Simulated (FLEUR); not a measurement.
A self-consistent single point of Li (P6_3/mmc, 4 atoms in the cell) with FLEUR.

Method: LDA (Perdew-Zunger), all-electron FLAPW (FLEUR), scalar-relativistic valence.

```
Li
1.0
    3.08597     0.00000     0.00000
   -1.54299     2.67253     0.00000
    0.00000     0.00000    10.38989
Li
4
Direct
  0.00000   0.00000   0.00000
  0.00000   0.00000   0.50000
  0.33333   0.66667   0.25000
  0.66667   0.33333   0.75000
```

Reference input (self-consistent single point, DFT, PBE, all-electron FLAPW (FLEUR), scalar-relativistic valence): Kmax = 3.8 1/bohr; GmaxXC = 11.4 1/bohr; xcFunctional = pbe; jspins = 1; l_soc = F; mode = hist; fermiSmearingEnergy = 0.00367493 Htr; mesh (inpgen div1-3) = 16 16 5; inpgen gamma flag = true; Gmax = 11.4 1/bohr; numbands = 0; maxIterBroyd = 25. This run's input differs from it in these lines:

```diff
@@ -16,2 +16,3 @@
 &comp jspins=1 /
+&exco xctyp='pz' /
 &kpt div1=16 div2=16 div3=5 gamma=t /
@@ -28,3 +29,3 @@
       <coreElectrons ctail="T" frcor="F" kcrel="0" coretail_lmax="0"/>
-      <xcFunctional name="pbe" relativisticCorrections="F"/>
+      <xcFunctional name="pz" relativisticCorrections="F"/>
       <magnetism jspins="1"/>
```

Log, with long lists cut:

```
 Iteration:     1   Distance:       0.95370499 me/bohr^3
 Iteration:     2   Distance:       0.89163488 me/bohr^3
 Iteration:     3   Distance:       0.06739902 me/bohr^3
 Iteration:     4   Distance:       0.00696249 me/bohr^3
 Iteration:     5   Distance:       0.00258818 me/bohr^3
 Iteration:     6   Distance:       0.00022632 me/bohr^3
 Iteration:     7   Distance:       0.00034830 me/bohr^3
 Iteration:     8   Distance:       0.00008456 me/bohr^3
 Iteration:     9   Distance:       0.00000097 me/bohr^3
 Run finished successfully
 Stop message:
   Structural relaxation: Done

[file out, last iteration]
             iter=     10
[...]
          total density-effective poten   -4.2688044672E+01
          total charge density-energy d   -6.9208573221E+00
 Updated energy parameters for spin:           1
[...]
 fermi energy and band-weighting factors:

[...]
FERMIE:
          first approx. to ef    (T=0)  :   0.004881 htr   (energy of the highest occ. eigenvalue)
          number of occ. states  (T=0)  :        186
          first approx. to seigv (T=0)  :  -0.170196 htr
          sum of weights of occ. states :   2.003125
          sum of semicore charge        :   0.000000 e
FERHIS:  Fermi-Energy by histogram:
          bandgap                     :   0.000300 htr
   [... lines left out ...]
          charge neutrality (T=0)     :   0.006250    (zero if the highest occ. eigenvalue is "entirely" occupied)
     EF_NEWTON:  Adjust Fermi-Energy by Newton-Method.
 ---->    free energy=                       -29.6393134039 htr
   [... lines left out ...]
      extrapolation for T->0
 ---->    total electron energy=             -29.6381511622 htr
 ***** TOTAL FORCES ON ATOMS *****
 TOTAL FORCE FOR ATOM TYPE=  1  X=  0.000   Y=  0.000   Z=  0.000
                       FX_TOT= 0.000000 FY_TOT= 0.000000 FZ_TOT= 0.000000
 TOTAL FORCE FOR ATOM TYPE=  2  X=  2.916   Y= -1.683   Z=  4.909
                       FX_TOT= 0.000000 FY_TOT= 0.000000 FZ_TOT= 0.000000
 Structural relaxation: Done
```

The run converged in 9 iterations. FLEUR gives forces in its relaxation mode, with a further iteration, so its stop message speaks of a relaxation. 

The starting cell comes from a database of computed structures (which also holds hypothetical and non-ambient phases and stackings), without a prior relaxation at this level. Its lattice was rescaled by a random factor within 2.5 % of one. Values depend on the basis (sphere radii, cutoffs, local orbitals), which need not be converged. The log's line on a gap gives a spacing of levels on this mesh, which the program prints for metals too.

Cost on one core of a shared machine: roughly 70 s.
